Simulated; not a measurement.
# TlBiS2, response to strain

Base system: TlBiS2 (space group R-3m, No. 166).

```xyz
4
Lattice="2.0427 1.1793 7.2320 -2.0427 1.1793 7.2320 0.0000 -2.3587 7.2320" Properties=species:S:1:pos:R:3 pbc="T T T"
Tl     0.0000     0.0000    10.8480
Bi     0.0000     0.0000     0.0000
S      0.0000     0.0000     5.6678
S      0.0000     0.0000    16.0281
```

Cartesian axes are those of the cell as printed.

Strains are applied to the cell and any free atomic positions relax; under biaxial strain the out-of-plane vector relaxes too.

All numbers come from PBEsol, PAW, 420 eV (no spin-orbit coupling).

Notes on the quantities. energy relative to the base: free energy F; pressure: mean of the normal stresses, compression positive.

| case | energy relative to the base | band gap | pressure |
|---|---|---|---|
| base | 0 meV/atom | 0.15 eV | 0.0 GPa |
| biaxial strain −3.00 %, plane normal [001], relaxed out of plane | +11 meV/atom | zero | 1.6 GPa |
| biaxial strain −2.40 %, plane normal [001], relaxed out of plane | +7.2 meV/atom | zero | 1.3 GPa |
| biaxial strain −1.20 %, plane normal [001], relaxed out of plane | +1.8 meV/atom | 0.14 eV | 0.61 GPa |
| biaxial strain −0.60 %, plane normal [001], relaxed out of plane | +0.4 meV/atom | 0.19 eV | 0.30 GPa |

A case with no gap was solved on a k-mesh chosen for an insulator, which is coarse for it. Spin-orbit coupling, missing from the scalar runs, can matter with Bi and Tl. No phonon test of stability was made. All final runs are without spin polarisation. The zero or small gap of TlBiS2 can change with the level of theory.
